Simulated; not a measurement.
Consider V3Si in the A15 (Cr3Si type) structure (space group Pm-3n, No. 223; a = 4.650 Å). Axes: x, y, z lie along the cube axes.

Structures relaxed with PBEsol (PAW; 420 eV plane waves; no spin-orbit coupling), earlier PAW set.

Base:

Simulated powder pattern, Co Kα, λ = 1.79026 Å (kinematic, ideal powder, no thermal factors, no anomalous dispersion; the 14 strongest lines at most, above 2 %, up to 2θ = 90°):

```json
[
 {"2θ (°)": "31.60", "I/Imax (%)": "9.0", "hkl": "(110)"},
 {"2θ (°)": "45.29", "I/Imax (%)": "22", "hkl": "(200)"},
 {"2θ (°)": "50.99", "I/Imax (%)": "100", "hkl": "(210)"},
 {"2θ (°)": "56.27", "I/Imax (%)": "45", "hkl": "(211)"},
 {"2θ (°)": "83.65", "I/Imax (%)": "10", "hkl": "(222)"},
 {"2θ (°)": "87.91", "I/Imax (%)": "19", "hkl": "(320)"}
]
```

After one change:

Simulated powder pattern, Co Kα, λ = 1.79026 Å (kinematic, ideal powder, no thermal factors, no anomalous dispersion; the 14 strongest lines at most, above 2 %, up to 2θ = 90°):

| 2θ (°) | I/Imax (%) |
|---|---|
| 31.32 | 14 |
| 44.39 | 16 |
| 45.38 | 29 |
| 50.19 | 100 |
| 50.87 | 66 |
| 51.98 | 35 |
| 55.12 | 16 |
| 55.33 | 34 |
| 55.96 | 19 |
| 57.01 | 24 |
| 81.73 | 11 |
| 84.54 | 9.8 |
| 86.54 | 13 |
| 87.42 | 14 |

Q: Which change produced these results?
A) uniaxial strain ε_yy = +4.13 %
B) biaxial strain +0.90 %, plane normal [110], relaxed out of plane
C) biaxial strain +1.92 %, plane normal [110], relaxed out of plane
D) strain tensor (xx, yy, zz, yz, xz, xy) = (+2.14, +1.85, +2.52, +1.62, +1.17, +0.14) %

A: C, biaxial strain +1.92 %, plane normal [110], relaxed out of plane. Its volume per atom is 12.77 Å³ against 12.57 Å³, and its space group is Cccm (No. 66).

Whether these cells are dynamically stable was not tested. Starting moments died away, wholly or in part, for the base; another magnetic solution may exist. The final runs are not spin-polarised.
